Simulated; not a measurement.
# What uniaxial strain ε_zz = −1.49 % does to HfN

Start from HfN in the rock salt structure (space group Fm-3m, No. 225; a = 4.548 Å; relaxed with 0.1 eV smearing). Axes: x, y, z lie along the cube axes.

Modification: uniaxial strain ε_zz = −1.49 %, all other strain components held at zero; the atoms relax in the strained cell.

Level of theory: PBE, PAW, cutoff 420 eV, scalar-relativistic without spin-orbit coupling, earlier PAW set. Settings: 22×22×22 k-points, 0.1 eV Fermi–Dirac smearing.

The volume per atom falls by 0.175 Å³, from 11.76 Å³ to 11.59 Å³ and the shortest interatomic distance shrinks by 0.034 Å, from 2.274 Å to 2.240 Å. The energy goes up by 4.9 meV/atom and the pressure (mean of the normal stresses, compression positive) goes from zero to 4.2 GPa. The band gap stays zero and the stress (xx, yy, zz, yz, xz, xy; compression positive) comes out as (1.7, 1.7, 9.3, 0.0, 0.0, 0.0) GPa.

Cost of the whole job for the changed cell (relaxation, final SCF and bands): about 70 core-seconds (a rough figure).

No phonon test of stability was made. The final runs are not spin-polarised. An odd electron count without spin: HfN.
